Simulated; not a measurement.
Start of a relaxation of (Ga,In)P alloy cell GaInP2 (zinc blende start), prepared with a machine-learned potential:

```
CELL_PARAMETERS angstrom
     11.38302    -0.00065     0.00282
     -0.00065    11.38264    -0.00054
      0.00282    -0.00054    11.38287
ATOMIC_POSITIONS crystal
  Ga 0.50114 0.99778 0.99782
  In 0.74895 0.24761 0.99611
  In 0.74871 0.99976 0.24720
  Ga 0.99750 0.99848 0.99894
  In 0.24987 0.24994 0.00050
  In 0.49936 0.50202 0.99804
  Ga 0.74703 0.75160 0.99354
  In 0.25139 0.00048 0.25223
  Ga 0.49706 0.24750 0.24791
  In 0.74458 0.49993 0.24333
  Ga 0.49744 0.99686 0.50231
  In 0.75132 0.24725 0.50249
  In 0.74952 0.99897 0.75084
  In 0.99831 0.50176 0.99317
  In 0.25269 0.75100 0.99783
  Ga 0.00252 0.24478 0.25247
  Ga 0.25557 0.50027 0.25444
  Ga 0.49590 0.75068 0.25246
  Ga 0.00328 0.99976 0.50136
  In 0.25082 0.25098 0.49997
  In 0.49570 0.50225 0.50314
  In 0.74684 0.75476 0.50508
  In 0.25019 0.99788 0.74830
  Ga 0.49922 0.24859 0.75075
  Ga 0.75052 0.50323 0.75222
  In 0.00286 0.75425 0.24998
  In 0.00787 0.49818 0.50729
  Ga 0.25407 0.74917 0.50332
  Ga 0.00043 0.25072 0.74950
  Ga 0.24760 0.50266 0.74757
  Ga 0.50007 0.75268 0.74996
  Ga 0.00022 0.74961 0.75037
  P  0.61125 0.12473 0.12264
  P  0.88244 0.36717 0.12942
  P  0.88708 0.12195 0.37565
  P  0.11382 0.12182 0.12402
  P  0.37614 0.37656 0.13580
  P  0.62225 0.64160 0.12248
  P  0.87343 0.87163 0.11100
  P  0.38852 0.12424 0.37702
  P  0.61669 0.36914 0.37038
  P  0.87465 0.62293 0.37742
  P  0.61109 0.12230 0.62584
  P  0.87437 0.37674 0.63877
  P  0.88861 0.12453 0.87328
  P  0.13233 0.61787 0.12986
  P  0.38735 0.87599 0.12470
  P  0.12705 0.37451 0.36151
  P  0.36933 0.63209 0.37159
  P  0.61139 0.87507 0.37547
  P  0.11421 0.12643 0.62529
  P  0.37359 0.37458 0.64036
  P  0.62412 0.62549 0.63893
  P  0.88943 0.87620 0.62602
  P  0.38584 0.12280 0.87546
  P  0.62474 0.37544 0.86177
  P  0.86825 0.63352 0.86781
  P  0.12831 0.87418 0.39005
  P  0.13267 0.63474 0.63212
  P  0.38128 0.86822 0.62043
  P  0.12617 0.37581 0.86086
  P  0.37448 0.62578 0.85945
  P  0.61791 0.86971 0.87863
  P  0.11269 0.87478 0.87550
```

Method: PBE (plane waves to 420 eV, PAW). Scalar-relativistic, without spin–orbit coupling. Its k-point mesh 2×2×2 shifted by 0.5, 0.5, 0.5, Fermi–Dirac width 0.01 eV.

Held fixed: nothing of the cell; free forces relaxed under 0.03 eV/Å.

Question: What does it relax into, and how much energy is released?

Answer: The energy falls by 0.269 eV, and the end has space group P1.

```
CELL_PARAMETERS angstrom
     11.48094    -0.00047     0.00115
     -0.00047    11.42841    -0.00060
      0.00115    -0.00059    11.47566
ATOMIC_POSITIONS crystal
  Ga 0.50168 0.99828 0.99974
  In 0.74992 0.24786 0.99794
  In 0.74806 0.00020 0.24781
  Ga 0.99719 0.99957 0.99684
  In 0.24983 0.24990 0.99997
  In 0.49993 0.50185 0.99825
  Ga 0.74688 0.75296 0.99514
  In 0.25166 0.99986 0.25200
  Ga 0.49729 0.24754 0.25049
  In 0.74736 0.49988 0.24708
  Ga 0.49781 0.99733 0.50026
  In 0.75026 0.24753 0.50207
  In 0.74989 0.99843 0.75151
  In 0.00002 0.50006 0.99609
  In 0.25206 0.75010 0.99765
  Ga 0.00287 0.24612 0.24985
  Ga 0.25233 0.49978 0.25225
  Ga 0.49743 0.75320 0.24956
  Ga 0.00323 0.00021 0.50303
  In 0.25030 0.25016 0.50027
  In 0.49606 0.50198 0.50199
  In 0.74780 0.75265 0.50443
  In 0.24999 0.99817 0.74824
  Ga 0.49990 0.24913 0.75029
  Ga 0.74968 0.50220 0.75254
  In 0.00239 0.75276 0.24987
  In 0.00444 0.49966 0.50411
  Ga 0.25263 0.75038 0.50262
  Ga 0.00024 0.25132 0.74990
  Ga 0.25042 0.50224 0.74752
  Ga 0.49987 0.74946 0.74980
  Ga 0.00003 0.75071 0.75025
  P  0.61192 0.12610 0.12323
  P  0.88129 0.36714 0.13047
  P  0.88796 0.12212 0.37613
  P  0.11363 0.12082 0.12328
  P  0.37536 0.37560 0.13742
  P  0.62494 0.63962 0.12388
  P  0.87347 0.87495 0.11024
  P  0.38632 0.12445 0.37741
  P  0.61761 0.36849 0.36951
  P  0.87371 0.62500 0.37686
  P  0.61197 0.12183 0.62506
  P  0.87375 0.37634 0.63847
  P  0.88706 0.12571 0.87368
  P  0.13358 0.61806 0.12997
  P  0.38534 0.87640 0.12302
  P  0.12663 0.37438 0.36315
  P  0.36783 0.63213 0.36950
  P  0.61311 0.87512 0.37623
  P  0.11373 0.12698 0.62518
  P  0.37305 0.37438 0.63789
  P  0.62535 0.62485 0.63781
  P  0.88742 0.87612 0.62485
  P  0.38711 0.12303 0.87585
  P  0.62618 0.37465 0.86333
  P  0.86757 0.63206 0.86943
  P  0.12758 0.87584 0.39022
  P  0.13326 0.63228 0.63172
  P  0.38185 0.86817 0.61935
  P  0.12728 0.37625 0.86062
  P  0.37387 0.62507 0.86131
  P  0.61747 0.86986 0.87932
  P  0.11335 0.87473 0.87626
```
